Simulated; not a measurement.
Consider this model of amorphous silicon carbide (Si$_{24}$C$_{40}$).

```xyz
64
Lattice="8.9635 0.0000 0.0000 0.0000 8.9635 0.0000 0.0000 0.0000 8.9635" Properties=species:S:1:pos:R:3 pbc="T T T"
Si     0.2143     3.2758     4.8161
Si     3.3740     6.4408     1.6600
Si     2.6179     1.2087     3.5622
Si     0.6145     3.3578     1.6673
Si     0.4883     8.0506     2.8264
Si     7.2473     4.6203     8.7892
Si     7.2727     2.1921     3.4645
Si     0.0933     6.5016     0.5782
Si     6.7076     7.5871     3.8899
Si     6.5435     0.5678     6.4960
Si     0.7253     2.7252     8.0817
Si     7.0797     3.7873     6.3059
Si     6.9476     1.6358     0.5572
Si     4.4721     3.3423     1.8730
Si     0.9318     7.5095     7.4630
Si     3.1779     7.0344     7.6575
Si     4.1148     1.4254     8.5889
Si     5.6305     4.9093     4.0561
Si     8.0973     5.4532     3.2469
Si     4.3152     4.2921     8.3004
Si     2.9260     4.7277     5.5524
Si     5.8352     7.5062     0.1443
Si     5.0188     1.2369     3.2849
Si     0.0964     6.1400     5.8217
C      3.7531     2.7290     3.5355
C      3.5791     0.1606     6.2343
C      1.4797     6.4282     1.9764
C      4.4825     7.9616     6.5218
C      0.5525     5.2366     2.0249
C      4.6496     5.0795     1.0880
C      8.2057     7.9939     1.3990
C      6.4150     5.9825     2.5736
C      1.6217     1.1890     7.3867
C      8.2709     3.0169     0.3516
C      0.5130     0.3402     7.0198
C      7.2879     3.9045     4.3498
C      3.8960     0.0528     2.2745
C      8.5414     2.5218     6.4374
C      3.2093     0.0721     4.8916
C      3.8725     7.7259     2.9103
C      5.8845     3.3751     7.6840
C      6.0146     2.2503     2.0584
C      3.4283     5.3254     7.1690
C      5.8575     1.8226     7.9420
C      6.3914     6.4957     6.4919
C      3.3965     2.9408     0.3710
C      8.3412     1.0362     6.6299
C      2.9710     0.9922     7.2361
C      3.8900     7.6319     0.3103
C      5.7253     6.3967     5.2028
C      0.1730     2.1653     3.2031
C      1.9948     3.1139     0.4485
C      7.4288     5.5456     6.8841
C      8.4784     7.0217     4.2175
C      3.9332     0.0414     0.8359
C      4.5477     7.2326     5.2799
C      3.7752     7.8521     4.3201
C      4.0929     3.9148     4.4184
C      1.1602     4.7481     5.2244
C      0.9512     0.8711     3.1059
C      6.3902     0.6221     4.4388
C      6.0337     5.7580     1.1199
C      7.1715     8.7112     0.8446
C      5.8847     7.7347     7.1773
```

Level of theory: PBE, scalar-relativistic without spin-orbit coupling (plane waves to 420 eV, PAW). In the spin-polarised cell the level spacing at the Fermi energy can part levels of unlike spin.

A CHGNet melt-quench gave the starting glass, which DFT then relaxed. The hot cell started wider than the set density and was brought back towards it in steps. It is the lowest in DFT energy of 2 quenches. It is a model cell: composition and starting density were chosen by hand, and all elements were melted together. No dispersion term was used. A short ab initio anneal came between quench and relaxation. Its density started from a set value of 2.66 and ended at 2.66 g/cm³. The quench (nominally 210 K/ps over its main leg) was far faster than any real one, so the model tends to hold more defects than a real film. One small periodic cell is one sample of the glass; other quenches scatter about these values. The volume was held where the preparation left it, at a PBE pressure of -0.3 GPa (tension). Stress components on the final sampling reach 4.4 GPa. On a 2×2×2 Γ-centred mesh force components of up to 0.21 eV/Å stay, since the relaxation ran on one k-point at (1/4, 1/4, 1/4).

Bonds are counted up to Si-Si 2.66 Å, Si-C 2.28 Å, C-C 1.74 Å.

**Question.** Give the coordination numbers, mean bond lengths and angles.

**Answer.** 
Mean coordination of Si: 4.71 (1 with 3, 11 with 4, 7 with 5, 4 with 6, 1 with 7)
Mean coordination of C: 3.58 (18 with 3, 21 with 4, 1 with 5)
Mean Si-C bond: 1.930 Å (spread 0.085 Å, 89 counted)
Mean C-C bond: 1.462 Å (spread 0.057 Å, 27 counted)
Mean Si-Si bond: 2.521 Å (spread 0.125 Å, 12 counted)
Bond angle at Si: mean 101.3°, spread 29.5°
Bond angle at C: mean 111.5°, spread 15.9°
